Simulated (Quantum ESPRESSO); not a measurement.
Quantum ESPRESSO 7.5, DFT, PBE, plane waves, SSSP 1.1.2 efficiency PBE: Al(111) slab of 4 layers, 1x1, unrelaxed, 4 atoms. Basis and mesh were picked for this test and aren't claimed converged.

```yaml
cell: 2.86, 2.86, 23.01 Å; 90, 90, 60°
task: scf
k mesh: 18×18×1
ecutwfc: 45 Ry
ecutrho: 360 Ry
occupations: smearing
smearing: mv
degauss: 0.02 Ry
conv_thr: 4e-09 Ry
tprnfor: true
tstress: false
k-point pools (-nk): 8
diagonalization: david (default)
k-points computed: 37
bands: 10
electrons: 12
G-vectors of the density: 127475
FFT grid: 36×36×270
symmetry_operations: 12
```

Settings of this run: mixing_mode = TF, mixing_beta = 0.2, mixing_ndim = 8; 8 ranks.

```
SCF iteration  band solver's avg # of iterations (first pass)  estimated scf accuracy (Ry)
-------------  ----------------------------------------------  ---------------------------
1                                                         3.8                   0.26330024
2                                                         1.6                   0.21646863
3                                                         2.0                   0.02651322
4                                                         4.4                   0.03393049
5                                                         1.1                   0.03045244
6                                                         1.0                   0.02543792
7                                                         3.2                   0.09219293
8                                                         1.3                   0.01821869
9                                                         1.2                   0.01438776
10                                                        3.6                   0.11862232
11                                                        2.0                   0.01794589
12                                                        2.3                   0.00754541
13                                                        2.1                   0.01748131
14                                                        1.9                   0.01507815
15                                                        3.5                   0.02641726
16                                                        2.9                   0.00939986
17                                                        1.0                   0.00078093
18                                                        5.1                   0.00045977
19                                                        2.4                   0.00011530
20                                                        5.5                   0.00439321
21                                                        3.2                   0.00057828
22                                                        1.1                   0.00128000
23                                                        6.1                   0.00098795
24                                                        3.2                   0.00012186
25                                                        3.0                   0.00000427
26                                                        3.5                   0.00000221
27                                                        5.1                   0.00003691
28                                                        3.5                   0.00001242
29                                                        3.1                   0.00000113
30                                                        1.0                   0.00000030
31                                                        1.7                   0.00000009
32                                                        4.1                   0.00000082
33                                                        2.1                   0.00000007
34                                                        2.6                   0.00000003
35                                                        1.3                      4.9E-10
```

It converged after 35 SCF iterations.

**Question.** Which change of one setting makes this cycle converge in far fewer steps?

**Answer.** This is not unique; one that fits is mixing_mode = plain (14 SCF iterations) or mixing_beta = 1 (16 SCF iterations), all else kept. The other changes of this size gave: mixing_beta = 0.7 (18); mixing_beta = 0.4 (22); mixing_mode = local-TF (25); mixing_beta = 0.1 (51). With more settings changed, the fewest of all runs of this system: mixing_mode = plain (default), mixing_beta = 0.7 (default), mixing_ndim = 4 (11). The first change moves the result by: energy equal as printed, forces (largest component) 0.064 meV/Å. Counts are of single runs.
